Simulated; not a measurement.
Start of a relaxation of (BeTe)8/(CdS)6 zinc blende (110) superlattice on BeTe (CdS held in this type, which need not be the stable form):

```
CELL_PARAMETERS angstrom
      4.00514     0.00000     0.00000
      0.00000     5.66318     0.00000
      0.00000     0.00000    29.04648
ATOMIC_POSITIONS crystal
  Be 0.00000 0.00000 0.00000
  Te 0.50000 0.25000 0.00000
  Be 0.50000 0.50000 0.06894
  Te 0.00000 0.75000 0.06894
  Be 0.00000 0.00000 0.13789
  Te 0.50000 0.25000 0.13789
  Be 0.50000 0.50000 0.20683
  Te 0.00000 0.75000 0.20683
  Be 0.00000 0.00000 0.27577
  Te 0.50000 0.25000 0.27577
  Be 0.50000 0.50000 0.34472
  Te 0.00000 0.75000 0.34472
  Be 0.00000 0.00000 0.41366
  Te 0.50000 0.25000 0.41366
  Be 0.50000 0.50000 0.48261
  Te 0.00000 0.75000 0.48261
  Cd 0.00000 0.00000 0.55445
  S  0.50000 0.25000 0.55445
  Cd 0.50000 0.50000 0.62919
  S  0.00000 0.75000 0.62919
  Cd 0.00000 0.00000 0.70393
  S  0.50000 0.25000 0.70393
  Cd 0.50000 0.50000 0.77867
  S  0.00000 0.75000 0.77867
  Cd 0.00000 0.00000 0.85342
  S  0.50000 0.25000 0.85342
  Cd 0.50000 0.50000 0.92816
  S  0.00000 0.75000 0.92816
```

These are PBE (plane waves to 420 eV, PAW) values and carry that method's errors. Spin–orbit coupling is left out. Its k-point mesh 6×4×1, Fermi–Dirac width 0.01 eV.

Held fixed: cell quantities a, b, angles; free forces relaxed under 0.02 eV/Å.

Question: What does it relax into, and how much energy is released?

Answer: The energy falls by 1.628 eV, and the end has space group Pmn2_1, which the start had and the run cannot lower.

```
CELL_PARAMETERS angstrom
      4.00514     0.00000     0.00000
      0.00000     5.66318     0.00000
      0.00000     0.00000    29.00444
ATOMIC_POSITIONS crystal
  Be 0.00000 0.96899 0.99624
  Te 0.50000 0.21329 0.00310
  Be 0.50000 0.46934 0.07028
  Te 0.00000 0.71786 0.06728
  Be 0.00000 0.96768 0.13690
  Te 0.50000 0.21744 0.13857
  Be 0.50000 0.46774 0.20738
  Te 0.00000 0.71764 0.20622
  Be 0.00000 0.96774 0.27522
  Te 0.50000 0.21764 0.27639
  Be 0.50000 0.46768 0.34570
  Te 0.00000 0.71744 0.34404
  Be 0.00000 0.96934 0.41233
  Te 0.50000 0.21786 0.41533
  Be 0.50000 0.46899 0.48637
  Te 0.00000 0.71329 0.47951
  Cd 0.00000 0.02537 0.55356
  S  0.50000 0.30101 0.55007
  Cd 0.50000 0.53533 0.62595
  S  0.00000 0.80561 0.62992
  Cd 0.00000 0.03572 0.70538
  S  0.50000 0.30698 0.70208
  Cd 0.50000 0.53572 0.77723
  S  0.00000 0.80698 0.78053
  Cd 0.00000 0.03533 0.85665
  S  0.50000 0.30561 0.85268
  Cd 0.50000 0.52537 0.92904
  S  0.00000 0.80101 0.93254
```
